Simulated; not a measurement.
System: CsCl-type CuZn. Method: r²SCAN (plane waves, PAW).

Numerical settings: plane-wave cutoff 600 eV, 22×22×22 k mesh, Fermi–Dirac smearing of the program's default width, no spin polarisation, scalar-relativistic PAW data made under PBE.

Computed at the level's own relaxed cell.

Hill averages of the elastic tensor: K = 134.1 GPa, G = 41.6 GPa. The crystal is strongly anisotropic: G lies midway between the Reuss and Voigt bounds of 21.6 and 61.7 GPa, so what follows from it is a rough estimate. Volume 12.442 Å³/atom, mean atomic mass 64.478 u.

**Question.** Work out the density, the sound velocities of a polycrystal and the elastic Debye temperature, and Pugh's ratio at this level.

**Answer.** ρ = 1.66054 × 64.478/12.442 = 8.605 g/cm³. v_l = √[(K + 4G/3)/ρ] = 4.694 km/s and v_t = √(G/ρ) = 2.199 km/s. The mean follows from 3/v_m³ = 1/v_l³ + 2/v_t³: v_m = 2.476 km/s. Θ_D = (ħ/k_B) v_m (6π²/V)^(1/3) = 76.38 K Å s/km × 2.476 × 1.6821 Å⁻¹ = 318 K, counting all atoms of the cell. K/G = 3.22, to be set beside Pugh's rough bound of 1.75 between brittle and ductile metals.
